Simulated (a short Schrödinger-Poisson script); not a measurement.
Structure: symmetric double-gate stack, ZrO2 on p-type Si(100), at 77 K.

```
layer  material  thickness (nm)  Na (cm⁻³)
-----  --------  --------------  ---------
1          ZrO2            10.4          -
2            Si              10       7e17
3          ZrO2            10.4          -
```

Constants are typed, rounded textbook-type inputs, not results; the design itself was drawn at random and stands for no fabricated device. ZrO2: permittivity 25, conduction-band edge (eV) 1.45, gap (eV) 5.7, electron mass (mₑ) 0.3. Si: permittivity 11.7, conduction-band edge (eV) 0, gap (eV) 1.124, Nv at 300 K (cm⁻³) 3.1e19.

Channel valleys (confinement mass, in-plane density-of-states mass, number): Δ2 0.916, 0.19, 2; Δ4 0.19, 0.417, 4. At the gates, both at one voltage, the conduction-band edge of layer 1 lies 1.53 eV − eVg above the Fermi level of the channel. Gaps are held at their typed values at every temperature. Mesh 0.03 nm at interfaces.

From a short Schrödinger-Poisson script (our own, NumPy): 1D Poisson equation in equilibrium, electrons quantum, Hartree (BenDaniel-Duke, 12 states a valley, the channel's in-plane mass for all, wave functions ending at the dielectric), parabolic valleys, classical holes, full ionisation, no traps, pinning or gate leakage.

The same stack at other levels of the model or other numerical settings:

| run | sheet density of all electrons at Vg = 0.8 V (cm⁻²) | sheet density of all electrons at Vg = 0.2 V (cm⁻²) | capacitance of both gates at Vg = 0.8 V (μF/cm²) | rough cost against the base |
|---|---|---|---|---|
| base | 1.33e13 | 1.40e12 | 3.34 | about 1 |
| electrons treated as classical, Boltzmann | 1.74e13 | 2.16e12 | 4.16 | 0.04 |
| electrons treated as classical, Fermi-Dirac | 1.59e13 | 2.06e12 | 3.78 | 0.1 |
| mesh six times as coarse | 1.33e13 | 1.40e12 | 3.35 | 0.3 |

The classical rows ignore confinement, and Boltzmann statistics overrate the density once the band edge passes the Fermi level.
